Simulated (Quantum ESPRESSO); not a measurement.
# Quick settings and what they miss: HgSe (F-43m, 2 atoms in the cell)

Self-consistent single point.

```
CELL_PARAMETERS angstrom
     -3.09633     0.00000     3.09633
      0.00000     3.09633     3.09633
     -3.09633     3.09633     0.00000
ATOMIC_POSITIONS crystal
  Hg 0.00000 0.00000 0.00000
  Se 0.75000 0.75000 0.75000
```

Method of the run: LDA (PZ), GBRV 1.5 ultrasoft (LDA) pseudopotentials (plane waves; Quantum ESPRESSO).

Base settings: ecutwfc = 40 Ry; ecutrho = 200 Ry; occupations = smearing; smearing = methfessel-paxton; degauss = 0.0073499 Ry; potentials = {Hg: hg_lda_v1.uspp.F.UPF, Se: se_lda_v1.uspp.F.UPF}; K_POINTS = automatic 9 9 9 0 0 0; conv_thr = 1e-10 Ry; mixing_beta = 0.5.

Tight run (finer mesh or higher cutoff; not a proven limit): ecutwfc: 40 Ry → 56 Ry; ecutrho: 200 Ry → 280 Ry; conv_thr: 1e-10 Ry → 7.3e-11 Ry; K_POINTS: automatic 9 9 9 0 0 0 → automatic 13 13 13 0 0 0. It gave Fermi level (on the code's own zero) 5.45 eV; pressure -3.02 GPa.

Quick runs, as changes from the base:
- A: the base itself
- B: ecutwfc: 40 Ry → 20 Ry; ecutrho: 200 Ry → 100 Ry; degauss: 0.0073499 Ry → 0.0147 Ry; conv_thr: 1e-10 Ry → 7.3e-06 Ry; K_POINTS: automatic 9 9 9 0 0 0 → automatic 4 4 4 1 1 1
- C: ecutwfc: 40 Ry → 38 Ry; ecutrho: 200 Ry → 304 Ry; degauss: 0.0073499 Ry → 0.0147 Ry; pseudopotentials: {Hg: hg_lda_v1.uspp.F.UPF, Se: se_lda_v1.uspp.F.UPF} → {Hg: Hg_ONCV_PBE-1.0.oncvpsp.upf, Se: Se_pbe_v1.uspp.F.UPF}; K_POINTS: automatic 9 9 9 0 0 0 → automatic 2 2 2 1 1 1; input_dft: default → pbesol [PBEsol]
- D: ecutwfc: 40 Ry → 20 Ry; ecutrho: 200 Ry → 100 Ry; degauss: 0.0073499 Ry → 0.019992 Ry; K_POINTS: automatic 9 9 9 0 0 0 → automatic 8 8 8 0 0 0
- E: smearing: methfessel-paxton → gaussian; degauss: 0.0073499 Ry → 0.036749 Ry; K_POINTS: automatic 9 9 9 0 0 0 → automatic 4 4 4 0 0 0

Energies are extrapolated to zero smearing width, which holds to low order in the width alone (under cold and Methfessel-Paxton smearing the free energy itself is taken).

Dashes: pressure of B, not trusted under this conv_thr with d or f elements; energy of C, another energy zero.

† marks runs with another functional, U, potentials or spin treatment: their distance from the tight run is not a convergence error alone.

The count of work is k-points × plane waves × bands × iterations; it is no time. 

The starting cell comes from a database of computed structures (which also holds hypothetical and non-ambient phases and stackings), without a prior relaxation at this level. In the base run, with a pressure of about -3 GPa the cell is away from its equilibrium volume at this level. The run gives no clean gap (levels at the Fermi energy touch, overlap or are partly filled at this smearing), which alone does not show that the compound is a metal.

```csv
run,energy less tight (meV/atom),pressure less tight (GPa),count of work / tight
A,0.2,0.02,0.25
B,45.9,–,0.012
C†,–,-3.92,0.017
D,44.9,-2.10,0.075
E,34.2,0.42,0.058
```

Among the runs at the tight run's level, the energy misses run from 0.2 to 45.9 meV/atom.

Left out of this page: 1 run of the series outside the window shown, repeating another row's setting, or not comparable.
